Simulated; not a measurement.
Consider a (001) superlattice of 1 layers of BaO and 5 of KF (both in the rock salt type), in-plane lattice that of KF; the cell holds Ba1O1K5F5.

Calculation: PBE (plane waves to 420 eV, PAW). Scalar-relativistic, without spin–orbit coupling; PBE gaps are too small against experiment. Its k-point mesh 6×6×2, Fermi–Dirac width 0.01 eV.

**Question.** Predict its period and gap.

**Answer.** The period comes out as 16.46 Å and the in-plane lattice vector is 3.833 Å. The strain of bulk BaO held on this lattice, in plane and along the normal is -2.76 %, then +2.41 % and the PBE gap of the superlattice over the mesh and listed points off it comes out as 2.29 eV.
